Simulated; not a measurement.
## Dissolving oxides in tetragonal HfO2

Cells of 16 cation and 32 anion sites of tetragonal HfO2, started on the undoped lattice; atoms and cell relaxed at PBE, the atoms first with the CHGNet potential, static lattice at 0 K. Guests replace Hf, two on neighbouring sites with an O vacancy next to them. These are ordered model cells; other placings weren't searched. A relaxation keeps the symmetry of its start, so cells that end above P1 had no distortion open that lowers it, and may be saddles; none was kicked. Hf that leaves is counted as monoclinic HfO2.

Plane-wave PAW runs of the program, PBE at 420 eV, without spin–orbit coupling or a Hubbard term. No spin polarisation.

```json
[
 {"cell": "unchanged", "atoms gained or lost": "–", "volume at the end (Å³)": "547.1", "total energy (eV)": "-269784.318", "energy per guest cation (eV)": "–"},
 {"cell": "with two Al and one O vacancy", "atoms gained or lost": "+2 Al, −2 Hf, −1 O", "volume at the end (Å³)": "551.4", "total energy (eV)": "-238843.896", "energy per guest cation (eV)": "+0.93"},
 {"cell": "with two Ga and one O vacancy", "atoms gained or lost": "+2 Ga, −2 Hf, −1 O", "volume at the end (Å³)": "555.3", "total energy (eV)": "-245329.455", "energy per guest cation (eV)": "+0.78"},
 {"cell": "with two In and one O vacancy", "atoms gained or lost": "−2 Hf, +2 In, −1 O", "volume at the end (Å³)": "550.7", "total energy (eV)": "-248957.657", "energy per guest cation (eV)": "?"},
 {"cell": "with two La and one O vacancy", "atoms gained or lost": "−2 Hf, +2 La, −1 O", "volume at the end (Å³)": "565.8", "total energy (eV)": "-250272.098", "energy per guest cation (eV)": "+0.46"}
]
```

References, each relaxed at the same level, as energy of the whole oxide per cation: Al from corundum, -1392.402 eV; Ga from beta Ga2O3, -4635.030 eV; Hf from monoclinic HfO2, -16861.680 eV; In from bixbyite In2O3, -6449.188 eV; La from hexagonal La2O3, -7106.034 eV.

Question: Work out the missing value, for «with two In and one O vacancy», and say where it stands among the rows.

Answer: [-248957.657 − (-269784.318) + 2 × (-16861.680) − 2 × (-6449.188)] / 2 = +0.84 eV, number 3 of 4 from the lowest. A positive value means that the change costs energy against the references at 0 K, at PBE.
